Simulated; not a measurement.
**Point defects in TiN**

Consider a 16-atom supercell of TiN in the rock salt structure (space group Fm-3m, No. 225; a = 4.247 Å) at its relaxed geometry.

One neutral defect a cell, atoms relaxed at fixed cell.

Computed with PBE, no SOC, earlier PAW set.

```tsv
change	largest displacement of a host atom from its site in the perfect cell	pressure
perfect supercell	–	0.0 GPa
H interstitial (started 1.50 Å from the nearest host atom), symmetric start	0.22 Å	6.3 GPa
Ti interstitial (started 1.66 Å from the nearest host atom)	0.48 Å	39.6 GPa
Hf on a Ti site, symmetric start	0.04 Å	9.4 GPa
Ti on a N site (antisite)	0.34 Å	25.2 GPa
```

In so small a cell the defect repeats every few ångströms: this is an ordered compound, not a dilute defect. Defects with a symmetric start kept the site's symmetry and may sit on a saddle; the others started slightly shaken. All final runs are without spin polarisation. An odd electron count without spin: Ti8HN8, TiN and Ti9N7.
